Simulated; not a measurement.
Take BN in the h-BN type structure (space group P6_3/mmc, No. 194; a = 2.5005 Å, c = 6.4117 Å) as the base.

Levels (PAW): PBEsol-D3(BJ) (420 eV, no SOC); r2SCAN (500 eV, no spin-orbit coupling).

Its gap is 4.08 eV with PBEsol-D3(BJ) and 4.75 eV with r2SCAN.

It is then changed as follows: hydrostatic tension (P = −1 GPa).

With PBEsol-D3(BJ) the gap becomes 4.16 eV.

### Question
If the r2SCAN correction stayed the same, what would the r2SCAN gap be, and what does the r2SCAN run give?

### Answer
A rigid correction of +0.67 eV gives 4.83 eV. The r2SCAN run gives 4.81 eV, so the two effects add to within 0.03 eV.

Higher levels are single points at the geometry relaxed with the first level. Relaxations keep the symmetry of their start, so a distortion to a lower symmetry or another phase is not found.
